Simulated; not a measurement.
## BAs, response to strain

Consider BAs in the zinc blende structure (space group F-43m, No. 216; a = 4.8093 Å). Axes: x, y, z lie along the cube axes.

Strains are applied to the cell and any free atomic positions relax.

Computed with an electronic-structure code, PBE, PAW, cutoff 420 eV, no spin-orbit coupling.

Notes on the quantities. pressure: mean of the normal stresses, compression positive.

```csv
case,smallest direct gap,band gap,gap character,pressure
base,3.26 eV,1.21 eV,–,0.00 GPa
uniaxial strain ε_zz = −3.00 %,2.98 eV,0.72 eV,"indirect, Γ → Γ–M (78 % along)",4.26 GPa
uniaxial strain ε_zz = −2.50 %,3.02 eV,0.80 eV,"indirect, Γ → Γ–M (78 % along)",3.50 GPa
uniaxial strain ε_zz = −1.50 %,3.11 eV,0.97 eV,"indirect, Γ → Γ–M (82 % along)",2.05 GPa
uniaxial strain ε_zz = −1.00 %,3.16 eV,1.05 eV,"indirect, Γ → Γ–M (82 % along)",1.35 GPa
uniaxial strain ε_zz = −0.50 %,3.21 eV,1.13 eV,"indirect, Γ → Γ–M (82 % along)",0.67 GPa
uniaxial strain ε_zz = +0.50 %,3.22 eV,1.18 eV,"indirect, Γ → Γ–X (82 % along)",-0.65 GPa
uniaxial strain ε_zz = +1.00 %,3.19 eV,1.15 eV,"indirect, Γ → Γ–X (82 % along)",-1.28 GPa
uniaxial strain ε_zz = +2.50 %,3.10 eV,1.05 eV,"indirect, Γ → Γ–X (82 % along)",-3.08 GPa
uniaxial strain ε_zz = +3.00 %,3.07 eV,1.02 eV,"indirect, Γ → Γ–X (82 % along)",-3.65 GPa
```

No phonon test of stability was made. k-point labels follow each cell's own Brillouin zone.
